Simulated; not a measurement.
Rock-salt LaSe was calculated with revPBE (plane waves, PAW).

Settings: plane-wave cutoff 520 eV, scalar-relativistic PAW data made under PBE.

Computed at the level's own relaxed cell.

**Question.** What does this level give for the volume per atom, bulk modulus B0, lattice constant a and pressure derivative B′ of the bulk modulus?

**Answer.** 
- volume per atom = 28.99 Å³/atom
- bulk modulus B0 = 64.2 GPa
- lattice constant a = 6.144 Å
- pressure derivative B′ of the bulk modulus = 4.6

Note: the volume lies 5 % above that of the published cell.

Spin–orbit coupling is not included.

Computed values are for the static lattice.
